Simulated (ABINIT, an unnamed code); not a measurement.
An ABINIT input for a self-consistent single point of AlB2 (P6/mmm, 3 atoms in the cell) (DFT, LDA (PW92), plane waves, norm-conserving pseudopotentials (PseudoDojo nc-sr-04 LDA standard)):

```
# AlB2, PseudoDojo nc-sr-04 LDA standard
pp_dirpath "./"
pseudos "Al.upf, B.upf"
acell 3*1.0 Angstrom
rprim
         2.9893060371   -0.0000000086    0.0000000000
        -1.4946530111    2.5888149722    0.0000000000
         0.0000000000    0.0000000000    3.2602560000
natom 3
ntypat 2
znucl 13 5
typat 1 2 2
xred
         0.0000000000    0.0000000000    0.0000000000
         0.6666666667    0.3333333333    0.5000000000
         0.3333333333    0.6666666667    0.5000000000
ecut 38 Ha
occopt 3
tsmear 0.00183747
nband 10
kptopt 1
ngkpt 17 17 13
nshiftk 1
shiftk 0 0 0
nstep 60
toldfe 1.0e-09
prtwf 0
prtden 0
enunit 2
```

Question: Write the same calculation as an input for the unnamed code.

Answer: This is the input that was run; spellings and numerical settings could be chosen otherwise.

Unnamed-code input:
```yaml
crystal:
  lattice:
    - [2.98930600, 0.00000000, 0.00000000]
    - [-1.49465300, 2.58881500, 0.00000000]
    - [0.00000000, 0.00000000, 3.26025600]
  atoms:
    - { symbol: Al, position: [0.00000000, 0.00000000, 0.00000000] }
    - { symbol: B, position: [0.66666700, 0.33333300, 0.50000000] }
    - { symbol: B, position: [0.33333300, 0.66666700, 0.50000000] }
basis:
  ecutwfc: 30.9 Ry
kpoints:
  mp_grid:
    grid: [17, 17, 13]
hamiltonian:
  xc: lda
  pseudopotentials:
    kind: paw
scf:
  occupations:
    method: fermi_dirac
    width: 0.0037 Ry
output:
  forces: true
  eigenvalues: true
  stress: true
```

Basis settings and potentials, where a program has them, do not carry over. This input uses DFT, LDA (PW92), plane waves, default PAW files made with PBE. LDA parametrisations can differ slightly between programs. The width in Ry is rounded to four decimals. Both were run: pressure -3.91 GPa in ABINIT and -3.85 in the unnamed code. The unnamed code's pressure is the one without its finite-basis correction.

On the unnamed code: the starting cell comes from a database of computed structures (which also holds hypothetical and non-ambient phases and stackings), without a prior relaxation at this level. Its lattice was rescaled by a random factor within 2.5 % of one. With a pressure of about -4 GPa the cell is away from its equilibrium volume at this level.

On ABINIT: the starting cell comes from a database of computed structures (which also holds hypothetical and non-ambient phases and stackings), without a prior relaxation at this level. Its lattice was rescaled by a random factor within 2.5 % of one. With a pressure of about -4 GPa the cell is away from its equilibrium volume at this level.
